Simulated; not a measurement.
Take PtGe (space group Pnma, No. 62; a = 5.819 Å, b = 3.757 Å, c = 6.175 Å) as the base. Axes: x, y, z lie along a, b, c of the conventional cell.

(Cell as relaxed with PBE.)

Levels (PAW): PBE (420 eV, no spin-orbit coupling); r2SCAN (500 eV, no SOC).

Each level relaxes its own structure.

```json
[
 {"base": "volume per atom", "PBE": "16.87 Å³", "r2SCAN": "16.42 Å³"},
 {"base": "band gap", "PBE": "zero", "r2SCAN": "zero"}
]
```

The change: a pure shear with ε_yz = ε_zy = -0.0211, atoms relaxed at fixed cell.

```json
[
 {"quantity": "energy relative to the base (free energy F)", "PBE": "+6.3 meV/atom", "r2SCAN": "+6.8 meV/atom"},
 {"quantity": "shortest interatomic distance", "PBE": "2.509 Å", "r2SCAN": "2.481 Å"},
 {"quantity": "pressure (mean of the normal stresses, compression positive)", "PBE": "0.2 GPa", "r2SCAN": "0.2 GPa"}
]
```

PBE's energy relative to the base lies 0.5 meV/atom below r2SCAN's; PBE's shortest interatomic distance lies 0.028 Å above r2SCAN's (1.1 %); the two agree on the pressure. Neither level is exact; r2SCAN is the comparison here, not a measurement.

Without a gap, meshes like the base's 8×12×8 leave anisotropic stresses uncertain by several tenths of a GPa, and small strain energies with them. The cells carry an imposed strain or load. No phonon test of stability was made. All final runs are without spin polarisation.
